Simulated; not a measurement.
RbBiF6: pressure series

Consider RbBiF6 (space group R-3, No. 148; a = 7.7116 Å, c = 7.7974 Å (hexagonal axes)).

Cell and atoms are relaxed at each pressure.

All numbers come from r2SCAN, without spin-orbit coupling.

| pressure (GPa) | volume per atom (Å³/atom) |
|---|---|
| -1 | 18.093 |
| 0 | 16.733 |
| 0.3 | ? |
| 0.7 | 16.145 |
| 1.5 | 15.622 |
| 3 | 14.901 |
| 5 | 14.206 |
| 7.5 | 13.567 |

**Question.** Fit the third-order Birch–Murnaghan form P(V) = (3B₀/2)[(V₀/V)^(7/3) − (V₀/V)^(5/3)]·[1 + (3/4)(B₀′ − 4)((V₀/V)^(2/3) − 1)] (squares taken in P) to the rows shown and predict the withheld row.

**Answer.** Least squares on the printed values gives V₀ = 16.732 Å³/atom, B₀ = 17.1 GPa, B₀′ = 7.3; this predicts 16.458 Å³/atom, and the run gives 16.459 Å³/atom, in agreement.

Load acts through the strain it causes; cell and atoms are relaxed under it. Stability against distortions was not tested. Competing high-pressure phases were not computed.
